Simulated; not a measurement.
## Hypothetical R-3m Ga2O3: pressure series

The reference is Ga₂O₃ (space group R-3m, No. 166; a = 2.988 Å, c = 22.852 Å (hexagonal axes); a hypothetical phase, not in the database extracts checked).

Cell and atoms are relaxed at each pressure. The crystal is made of O–Ga–O–Ga–O layers with no bonds between them, and pressure mainly closes the gaps between the layers. No dispersion correction was used, so the spacing at zero pressure is probably too wide and the steep changes at low pressure are probably exaggerated.

The values are results of PBEsol (PAW; 420 eV plane waves; without spin-orbit coupling), not measurements.

| case | density | band gap | electron mass |
|---|---|---|---|
| base | 5.28 g/cm³ | 2.85 eV | 0.51 mₑ along c, 0.29 mₑ across (at Γ) |
| pressure 0.3 GPa | 5.52 g/cm³ | 2.71 eV | 0.41 mₑ along c, 0.28 mₑ across (at Γ) |
| pressure 1.5 GPa | 5.79 g/cm³ | 2.53 eV | 0.33 mₑ along c, 0.27 mₑ across (at Γ) |
| pressure 3 GPa | 5.96 g/cm³ | 2.43 eV | 0.30 mₑ along c, 0.26 mₑ across (at Γ) |
| pressure 5 GPa | 6.12 g/cm³ | 2.37 eV | 0.28 mₑ along c, 0.26 mₑ across (at Γ) |

Load acts through the strain it causes; cell and atoms are relaxed under it. Masses are band curvatures over ±0.01 Å⁻¹ around the edge. Stability against distortions was not tested. Competing high-pressure phases were not computed.
